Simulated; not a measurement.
Strongest site found for several adsorbates on rock-salt TiN (111) (Ti on top).

Host crystal: rock-salt TiN, a metal or without a clear band gap (PBE).

These are PBE (plane waves to 420 eV, PAW) values and carry that method's errors.

Counted are starts at which the adsorbate stayed whole and on top. Thin slabs; no dispersion, zero-point or thermal terms; negative values mean binding.

| adsorbate, area an adsorbate | reference | bonded to | E_ads (eV) | shortest bond to the host (Å) |
|---|---|---|---|---|
| H, 8 Å² | ½ H2(g) | 3 Ti | -1.29 | 1.99 |
| N, 8 Å² | ½ N2(g) | 3 Ti | -1.76 | ___ |
| N, 16 Å² | ½ N2(g) | 3 Ti | ___ | 1.92 |
| O, 8 Å² | ½ O2(g) | 3 Ti | ___ | 1.97 |
| S, 31 Å² | ⅛ S8(g) | 3 Ti | -3.67 | 2.43 |
| H, 31 Å² | ½ H2(g) | 3 Ti | -1.34 | 1.99 |

Q: Some entries are withheld; supply them.

A: 
- N, 8 Å², shortest bond to the host (Å): 1.90
- N, 16 Å², E_ads (eV): -2.26
- O, 8 Å², E_ads (eV): -5.07
